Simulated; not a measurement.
The reference is GaN in the zinc blende structure (space group F-43m, No. 216; a = 4.4981 Å). Axes: x, y, z lie along the cube axes.

Structures relaxed with PBEsol (PAW, spin-orbit coupling left out).

Base:

Simulated powder pattern, Cu Kα1, λ = 1.54056 Å (kinematic, ideal powder, no thermal factors, no anomalous dispersion; the 8 strongest lines at most, above 2 %, up to 2θ = 90°):

```
2θ (°)  I/Imax (%)    hkl
------  ----------  -----
34.51          100  (111)
40.06           33  (200)
57.94           41  (220)
69.22           37  (311)
72.77          7.7  (222)
86.47          6.1  (400)
```

Modification: tensile biaxial strain of 0.83 % in the plane normal to [111], as in epitaxy on a mismatched substrate; the out-of-plane cell vector and the atoms relax.

After the change:

Simulated powder pattern, Cu Kα1, λ = 1.54056 Å (kinematic, ideal powder, no thermal factors, no anomalous dispersion; the 8 strongest lines at most, above 2 %, up to 2θ = 90°):

```
2θ (°)  I/Imax (%)       hkl
------  ----------  --------
34.26          100  (1 -1 1)
34.64           33     (111)
39.88           43     (200)
57.42           28  (2 -2 0)
57.92           27     (220)
68.60           12  (1 -3 1)
68.82           25  (3 1 -1)
69.28           12     (311)
```

The indices refer to the base's conventional cell; one index is shown for lines that coincide. The space group is now R3m (No. 160).

Stability against distortions was not tested. This is not the structure that GaN has at room temperature and ambient pressure.
